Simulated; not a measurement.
A 72-atom cell of N on the Si site in alpha quartz, charge 0, off equilibrium (a step of a relaxation). The numbers are results of PBE, PAW (plane waves to 420 eV), not measurements. 2×2×2 Γ-centred k-points, spin-polarised from a moment of 1 μB. The relaxation began from the geometry relaxed at the charge before, with small random moves.

```
72
Lattice="10.042 0.000 0.000 -5.021 8.697 0.000 0.000 0.000 11.019" Properties=species:S:1:pos:R:3 pbc="T T T"
N     -1.336     2.202     1.888
Si     2.619    -0.086     3.647
Si     1.286     2.295     0.120
O     -1.440     3.117     3.036
O      0.382     1.970     1.451
O      1.783     0.804     4.713
O      0.940     3.236     4.366
O      3.591     0.795     2.683
O      2.778     2.447     0.783
Si    -1.251     2.156     7.342
Si     2.241     0.059     9.233
Si     1.313     2.139     5.479
O     -0.896     3.432     8.283
O      0.033     1.797     6.415
O      1.265     1.095    10.026
O      0.754     3.660    10.404
O      3.097     0.765     8.049
O      2.542     2.738     6.369
Si    -3.743     6.483     1.822
Si    -0.183     4.137     3.598
Si    -1.276     6.673    -0.052
O     -3.486     7.757     2.796
O     -2.408     6.111     0.969
O     -1.117     4.996     4.633
O     -1.436     7.602     4.477
O      0.583     5.103     2.547
O      0.083     6.990     0.770
Si    -3.744     6.487     7.345
Si    -0.007     4.439     9.189
Si    -1.175     6.383     5.500
O     -3.682     7.607     8.519
O     -2.302     6.222     6.653
O     -1.005     5.570     9.802
O     -1.754     8.082    10.312
O      1.127     5.177     8.269
O      0.256     6.653     6.207
Si     3.933     2.170     1.863
Si     7.388     0.100     3.592
Si     6.522     2.265     0.063
O      3.948     3.427     2.896
O      5.377     2.081     1.148
O      6.443     1.204     4.303
O      5.713     3.689     4.885
O      8.158     0.899     2.291
O      7.939     2.812     0.765
Si     3.699     2.070     7.311
Si     7.500    -0.066     9.202
Si     6.183     2.268     5.506
O      4.128     3.108     8.464
O      4.984     1.636     6.413
O      6.742     0.836    10.330
O      6.240     3.477    10.030
O      8.443     0.868     8.265
O      7.513     2.518     6.401
Si     1.189     6.425     1.815
Si     4.893     4.457     3.706
Si     3.772     6.393     0.005
O      1.532     7.621     2.858
O      2.531     6.010     0.988
O      3.918     5.589     4.361
O      3.438     8.150     4.674
O      5.954     5.146     2.686
O      5.057     6.899     0.855
Si     1.368     6.515     7.367
Si     5.076     4.212     9.168
Si     3.863     6.783     5.457
O      1.356     7.855     8.303
O      2.805     6.409     6.625
O      4.159     5.053    10.198
O      3.410     7.552     9.956
O      5.789     5.101     8.018
O      5.302     7.000     6.162
```

Q: Which atoms (counted from 1) feel the largest forces, and how much energy is released by the end of this relaxation?

A: 
```csv
atom,Fx,Fy,Fz,size (eV/Å)
N1,-2.23,0.10,1.08,2.48
O5,2.39,-0.29,-0.46,2.45
Si3,-0.83,0.10,1.14,1.41
O45,0.42,-0.31,1.20,1.31
O7,-0.61,1.00,-0.53,1.29
O4,-0.07,-0.44,-1.07,1.16
```
Relaxation lowers the energy by 1.02 eV.
